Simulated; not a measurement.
## Be, alloy series

The reference is Be in the hcp (Mg type) structure (space group P6_3/mmc, No. 194; a = 2.264 Å, c = 3.561 Å).

The other end (x = 1) is Li in the hcp (Mg type) structure (space group P6_3/mmc, No. 194; a model cell): 20.23 Å³/atom, gap zero; this end may not be an ambient phase.

Li replaces a fraction x of Be; each row is one arrangement (x, atoms in the cell, starting space group or random), fully relaxed.

All numbers come from PBE (PAW; 420 eV plane waves; no SOC), earlier PAW set.

Notes on the quantities. mixing energy: to 0.01 eV only: unlike meshes or grids.

```csv
change,shortest interatomic distance,mixing energy
base,2.209 Å,–
"x(Li) = 0.25, 8 atoms, P2_1/m",2.184 Å,+0.13 eV/atom
"x(Li) = 0.375, 8 atoms, P3m1",2.242 Å,+0.20 eV/atom
"x(Li) = 0.375, 8 atoms, Amm2",2.227 Å,+0.24 eV/atom
"x(Li) = 0.667, 6 atoms, Cmcm",2.209 Å,+0.19 eV/atom
```

These are small ordered cells, not random alloys; other orderings at the same x differ. Stability against distortions was not tested. This is not the structure that Li has at room temperature and ambient pressure.
